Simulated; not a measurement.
This input is the reference run, CdSe in the wurtzite structure (space group P6_3mc, No. 186), computed with PBE (plane waves to 420 eV, PAW, no spin-orbit coupling):

Input:
```yaml
crystal:
  lattice:
    - [4.3827168109, 0, 0]
    - [-2.1913584054, 3.7955440958, 0]
    - [0, 0, 7.1544746094]
  atoms:
    - { symbol: Cd, position: [0.6666666667, 0.3333333333, 0.0004707789] }
    - { symbol: Cd, position: [0.3333333333, 0.6666666667, 0.5004707789] }
    - { symbol: Se, position: [0.6666666667, 0.3333333333, 0.6247292211] }
    - { symbol: Se, position: [0.3333333333, 0.6666666667, 0.1247292211] }
basis: { ecutwfc: 420, ecutrho_ratio: 4, xc_grid: 2, fft_grid_basis: typed }
kpoints: { mp_grid: { grid: [16, 16, 8] } }
hamiltonian:
  xc: pbe
  dispersion: none
  pseudopotentials: { kind: paw }
scf: { occupations: { method: fermi_dirac, width: 0.0259 }, convergence: { dr2_threshold: 0.0000000004 } }
output: { forces: true, stress: true }
checkpoint: { write: state.ck, write_every: 1000 }
```

Q: Write the input for this change: 0.238 holes added to each cell, a density of 2.0×10^21 cm⁻³, with a uniform compensating background and a 300 K Fermi–Dirac width, the atoms relaxed (force tolerance 0.005 eV/Å, at most 30 steps) at fixed cell.

A: 
Input:
```yaml
crystal:
  lattice:
    - [4.3827168109, 0, 0]
    - [-2.1913584054, 3.7955440958, 0]
    - [0, 0, 7.1544746094]
  atoms:
    - { symbol: Cd, position: [0.6666666667, 0.3333333333, 0.0004707789] }
    - { symbol: Cd, position: [0.3333333333, 0.6666666667, 0.5004707789] }
    - { symbol: Se, position: [0.6666666667, 0.3333333333, 0.6247292211] }
    - { symbol: Se, position: [0.3333333333, 0.6666666667, 0.1247292211] }
basis: { ecutwfc: 420, ecutrho_ratio: 4, xc_grid: 2, fft_grid_basis: typed }
kpoints: { mp_grid: { grid: [16, 16, 8] } }
hamiltonian:
  xc: pbe
  dispersion: none
  pseudopotentials: { kind: paw }
total_charge: 0.238026
scf: { occupations: { method: fermi_dirac, width: 0.0259 }, convergence: { dr2_threshold: 0.0000000004 } }
relax: { f_tol: 0.005, max_steps: 30 }
output: { forces: true, stress: true }
checkpoint: { write: state.ck, write_every: 1000 }
```
This is the input that was run.

Charged cell with a jellium background: band edges are those of the host's band count, energies are not comparable with the neutral cell, and many-body gap narrowing is missing. Stability against distortions to lower symmetry was not tested.
